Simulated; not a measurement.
Band offsets of ZnO less AlN at a (10-10) junction, both in the wurtzite type on the lattice of GaN, plain interfaces, from a 5/3 superlattice relaxed at PBE. Every level ran on that geometry; hybrids on coarser meshes.

Levels used, each named beside its values: PBE (plane waves to 420 eV, PAW); HSE06 (plane waves to 420 eV, PAW); HSE06 with spin-orbit coupling (plane waves to 420 eV, PAW). Geometries and values that name no level are of the first. Values not marked SOC have no spin–orbit coupling; PBE gaps are too small against experiment. Its k-point mesh 7×5×1, Fermi–Dirac width 0.01 eV. HSE06 ran on meshes of its own (6×4×4, 5×3×1, 5×3×3); its edges and gaps are taken over the mesh and over extra points off it, mostly where PBE has its edges.

```
level                     valence offset (eV)  conduction offset (eV)  alignment
------------------------  -------------------  ----------------------  ---------
PBE                                     -0.15                   -2.87    type II
HSE06 edges, PBE line-up                    ?                       ?          ?
HSE06                                       ?                       ?          –
HSE06+SOC                                   ?                       ?          ?
```

Complete the blanks.


- HSE06 edges, PBE line-up, valence offset (eV): -0.50
- HSE06 edges, PBE line-up, conduction offset (eV): -2.85
- HSE06 edges, PBE line-up, alignment: type II
- HSE06, valence offset (eV): -0.59
- HSE06, conduction offset (eV): -2.94
- HSE06+SOC, valence offset (eV): -0.59
- HSE06+SOC, conduction offset (eV): -2.94
- HSE06+SOC, alignment: type II

Against the last row, PBE's valence offset differs by +0.44 eV and its conduction offset by +0.07 eV (PBE less that row).
